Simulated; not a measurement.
F on the 1x1 (0001) surface of hexagonal WC (cut with top plane W), one in a 2x1 cell, energies for each (14.8 Å²). Energies are against ½ F2(g), without zero-point or thermal terms; each row is named by its start.

Host crystal: hexagonal WC, a metal or without a clear band gap (PBE).

Calculation: PBE (plane waves to 420 eV, PAW).

Question: Which site binds most strongly?
(A) top W
(B) over C at depth 1.4 Å
(C) hollow W-W-W

Answer: B, over C at depth 1.4 Å. Adsorption energies: over C at depth 1.4 Å -3.66 eV; hollow W-W-W -3.47 eV; top W -3.40 eV.
